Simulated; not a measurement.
**CoSi under a change: uniaxial strain ε_xx = +5.17 %**

Take CoSi (space group P2_13, No. 198; a = 4.431 Å; non-magnetic) as the base. Axes: x, y, z lie along the cube axes.

Now apply this change: the cell is stretched by 5.17 % along x with no lateral relaxation; the atoms relax in the strained cell.

Level of theory: PBE, without spin-orbit coupling. Γ-centred 11×11×11 mesh, Fermi–Dirac width 0.05 eV.

The volume per atom rises by 0.56 Å³, from 10.87 Å³ to 11.43 Å³ and the space group changes from P2_13 (No. 198) to P2_12_12_1 (No. 19). The shortest interatomic distance goes up by 0.013 Å to 2.329 Å and the energy grows by 27 meV/atom. The band gap is still zero and the largest internal atomic displacement is 0.028 Å. The stress (xx, yy, zz, yz, xz, xy; compression positive) comes out as (-14.1, -6.6, -6.4, 0.0, 0.0, 0.0) GPa (rough).

Without a gap, meshes like the base's 11×11×11 leave anisotropic stresses uncertain by several tenths of a GPa, and small strain energies with them. Whether these cells are dynamically stable was not tested. Starting moments died away, wholly or in part, for the base; another magnetic solution may exist. The final runs are not spin-polarised. A zero or small gap of CoSi can be the functional's error rather than a property of the material.
